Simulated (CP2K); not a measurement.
Input and output of a relaxation of cell and atoms for BAs (P1, 2 atoms in the cell) (CP2K).

Computed with PBE, GPW, DZVP-MOLOPT-SR-GTH basis, GTH-PBE potentials (GTH_POTENTIALS) in CP2K.

```
CELL_PARAMETERS angstrom
      3.40772     0.00000     0.00000
      1.70386     2.95118     0.00000
      1.70386     0.98372     2.78240
ATOMIC_POSITIONS crystal
  B  0.25612 0.24935 0.24682
  As 0.99388 0.00064 0.00318
```

Reference input (self-consistent single point, DFT PBE, GPW, DZVP-MOLOPT-SR-GTH basis, GTH-PBE potentials (GTH_POTENTIALS)): CUTOFF = 400 Ry; REL_CUTOFF = 40 Ry; KPOINTS/SCHEME = MONKHORST-PACK 9 9 9; XC_FUNCTIONAL = PBE; B/BASIS_SET = DZVP-MOLOPT-SR-GTH-q3; B/POTENTIAL = GTH-PBE-q3; As/BASIS_SET = DZVP-MOLOPT-SR-GTH-q5; As/POTENTIAL = GTH-PBE-q5; METHOD = GPW; EPS_DEFAULT = 1e-10; NGRIDS = 4; SCF_GUESS = ATOMIC. This run's input differs from it in these lines:

```diff
@@ -2,3 +2,3 @@
   PROJECT bulk
-  RUN_TYPE ENERGY_FORCE
+  RUN_TYPE CELL_OPT
   PRINT_LEVEL LOW
@@ -14,2 +14,3 @@
       EPS_DEFAULT 1E-10
+      EXTRAPOLATION USE_GUESS
     &END QS
@@ -84,2 +85,20 @@
 &END FORCE_EVAL
+&MOTION
+  &CELL_OPT
+    OPTIMIZER BFGS
+    MAX_ITER 60
+    MAX_FORCE 4E-4
+    RMS_FORCE 3E-4
+    EXTERNAL_PRESSURE [GPa] 0
+    PRESSURE_TOLERANCE [bar] 200
+  &END CELL_OPT
+  &PRINT
+    &CELL ON
+    &END CELL
+    &RESTART OFF
+    &END RESTART
+    &RESTART_HISTORY OFF
+    &END RESTART_HISTORY
+  &END PRINT
+&END MOTION
```

The program printed (abridged):

```
 SCF WAVEFUNCTION OPTIMIZATION

  Step     Update method      Time    Convergence         Total energy    Change
     1 NoMix/Diag. 0.40E+00      -     1.08353522        -9.3049550183 -9.30E+00
     2 Broy./Diag. 0.40E+00      -     0.14582203        -8.9680672480  3.37E-01
     3 Broy./Diag. 0.40E+00      -     0.11980238        -9.0550872613 -8.70E-02
     4 Broy./Diag. 0.40E+00      -     0.01711778        -9.1131494224 -5.81E-02
     5 Broy./Diag. 0.40E+00      -     0.00290395        -9.1341149772 -2.10E-02
     6 Broy./Diag. 0.40E+00      -     0.00125816        -9.1421704232 -8.06E-03
     7 Broy./Diag. 0.40E+00      -     0.00005919        -9.1426721653 -5.02E-04
     8 Broy./Diag. 0.40E+00      -     0.00003819        -9.1428826059 -2.10E-04
     9 Broy./Diag. 0.40E+00      -     0.00000087        -9.1429126573 -3.01E-05
    10 Broy./Diag. 0.40E+00      -     0.00000050        -9.1429180856 -5.43E-06
    11 Broy./Diag. 0.40E+00      -     0.00000003        -9.1429188101 -7.24E-07
  *** SCF run converged in    11 steps ***

  Overlap energy of the core charge distribution:               0.00000005722754
  Self energy of the core charge distribution:                -19.62168858820840
  Core Hamiltonian energy:                                      5.06091802880026
  Hartree energy:                                               8.10260942593706
  Exchange-correlation energy:                                 -2.68475773381314

  Total energy:                                                -9.14291881005668

 ENERGY| Total FORCE_EVAL ( QS ) energy [hartree]             -9.142918819405566

 FORCES| Atomic forces [hartree/bohr]
 FORCES|   Atom     x               y               z               |f|
 FORCES|      1 -9.50318623E-03  3.51761669E-03  5.66126507E-03   1.16075018E-02
   [... lines left out ...]
  Total energy:                                                -9.14314284028135
 OPT| Pressure deviation [bar]                                   1797.7686534809
 OPT| Pressure tolerance [bar]                                    200.0000000000
 OPT| Pressure is converged                                                   NO
  Total energy:                                                -9.14329951504128
 OPT| Pressure deviation [bar]                                    133.1723665300
 OPT| Pressure tolerance [bar]                                    200.0000000000
 OPT| Pressure is converged                                                  YES
 ***                    GEOMETRY OPTIMIZATION COMPLETED                      ***
   [... lines left out ...]
  Core Hamiltonian energy:                                      5.05820301364580
  Hartree energy:                                               8.10417648795815
  Exchange-correlation energy:                                 -2.68399048120431

  Total energy:                                                -9.14329951504128

 ENERGY| Total FORCE_EVAL ( QS ) energy [hartree]             -9.143299515041281
```

The run converged. 

Summary of the result:
* **Free energy E − TS**: -248.8019 eV
* **Top of the valence band (on the code's own zero)**: 6.59 eV
* **Gap on the k-point mesh**: 1.32 eV
* **Pressure**: 0.01 GPa
* **Largest force (vector length)**: 0.009 eV/Å
* **Final cell**: a = 3.409 Å, b = 3.409 Å, c = 3.408 Å, α = 60.01°, β = 60.02°, γ = 60.02°
* **Final volume per atom**: 14.01 Å³
* **Relaxation steps**: 8

The starting cell comes from a database of computed structures (which also holds hypothetical and non-ambient phases and stackings), without a prior relaxation at this level. Its atoms were displaced at random from the sites of space group no. 216. Values carry the incompleteness of an atom-centred basis.

Cost on one core of a shared machine: roughly 2 min.
